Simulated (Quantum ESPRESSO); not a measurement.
# Short convergence ladders for ZrC (I4mm, 2 atoms in the cell)

```
ZrC
1.0
    0.00000     2.35705     2.35705
    2.35705     0.00000     2.35705
    2.35705     2.35705     0.00000
Zr C
1 1
Direct
  0.01061   0.01061   0.98939
  0.50000   0.50000   0.50000
```

Base method: PBE, PseudoDojo standard norm-conserving (PBE) pseudopotentials (plane waves; Quantum ESPRESSO).

Base settings: ecutwfc = 85 Ry; occupations = smearing; smearing = fd; degauss = 0.0073499 Ry; potentials = {Zr: Zr.upf, C: C.upf}; K_POINTS = automatic 8 8 8 0 0 0; conv_thr = 1e-10 Ry.

The count of work is k-points × plane waves × bands × iterations; it is no time. Core times come from one kind of shared machine, to one figure; runs under 30 s give none.

**Shifted k-point meshes**

Only quantities that move along the ladder and can be compared are tabulated.

| K_POINTS | free energy less the last step's (meV/atom) | pressure (GPa) | largest difference of a force vector from the last step's (eV/Å) | count of work / last | core time / last (rough) |
|---|---|---|---|---|---|
| automatic 2 2 2 1 1 1 | -65.46 | 0.29 | 0.204 | 0.0044 | – |
| automatic 4 4 4 1 1 1 | 16.14 | -0.20 | 0.016 | 0.027 | – |
| automatic 6 6 6 1 1 1 | 4.07 | -0.33 | 0.023 | 0.085 | – |
| automatic 8 8 8 1 1 1 | 0.41 | -0.40 | 0.002 | 0.23 | 0.2 |
| automatic 10 10 10 1 1 1 | -0.22 | -0.42 | 0.005 | 0.44 | 0.4 |
| automatic 14 14 14 1 1 1 | 0.00 | -0.42 | 0.000 | 1.0 | 1 |

Coarsest K_POINTS that holds the free energy within 2 meV/atom of the last step, with all finer ones: automatic 8 8 8 1 1 1, at 0.23 of the last step's count of work and about 0.2 of the last step's time; the step before is off by 4.1 meV/atom.

Coarsest K_POINTS that holds the pressure within 0.1 GPa of the last step, with all finer ones: automatic 6 6 6 1 1 1, at 0.085 of the last step's count of work; the step before is off by 0.21 GPa.

Coarsest K_POINTS that holds the forces within 0.02 eV/Å of the last step, with all finer ones: automatic 8 8 8 1 1 1, at 0.23 of the last step's count of work and about 0.2 of the last step's time; the step before is off by 0.023 eV/Å.

**The width of Fermi-Dirac smearing**

In this ladder: K_POINTS = automatic 13 13 13 0 0 0.

Narrow widths need finer meshes than wide ones, so the last steps can hold mesh noise.

Only quantities that move along the ladder and can be compared are tabulated; pressure and forces are left out, as mesh noise rules them at narrow widths.

| degauss | free energy less the last step's (meV/atom) | energy extrapolated to zero width less the last step's (meV/atom) | core time / last (rough) |
|---|---|---|---|
| 0.073499 Ry | -547.10 | 140.11 | 1.0 |
| 0.036749 Ry | -90.58 | 24.96 | 0.9 |
| 0.02205 Ry | -24.32 | 4.34 | 0.9 |
| 0.0073499 Ry | 0.00 | 0.00 | 1 |

Widest degauss that holds the energy extrapolated to zero width within 2 meV/atom: not settled: the last two steps still differ by 4.3 meV/atom, over half the tolerance, so the ladder does not show it.

Widest degauss that holds the free energy within 5 meV/atom: not settled: the last two steps still differ by 24 meV/atom, over half the tolerance, so the ladder does not show it.

The extrapolation to zero width removes most of the smearing's effect on the energy.

**The SCF threshold**

The mesh stays at the base's, so the ladder's end is converged at best in this setting alone.

Only quantities that move along the ladder and can be compared are tabulated.

```tsv
conv_thr	free energy less the last step's (meV/atom)	largest difference of a force vector from the last step's (eV/Å)	count of work / last
0.0073 Ry	2.39	0.010	0.27
7.3e-05 Ry	0.01	0.000	0.47
7.3e-07 Ry	0.00	0.000	0.67
7.3e-09 Ry	0.00	0.000	0.73
1e-10 Ry	0.00	0.000	0.87
7.3e-12 Ry	0.00	0.000	1.0
7.3e-14 Ry	0.00	0.000	1.0
```

Coarsest conv_thr that holds the free energy within 2 meV/atom of the last step, with all finer ones: 7.3e-05 Ry; the step before is off by 2.4 meV/atom.

Coarsest conv_thr that holds the forces within 0.005 eV/Å of the last step, with all finer ones: 7.3e-05 Ry; the step before is off by 0.010 eV/Å.

On the base run: the starting cell has typed, rounded lattice constants, without a prior relaxation at this level. Its lattice was rescaled by up to half a per cent. One atom was moved a little off its site on purpose.

Left out of this page: 1 run of the series outside the window shown, repeating another row's setting, or not comparable.
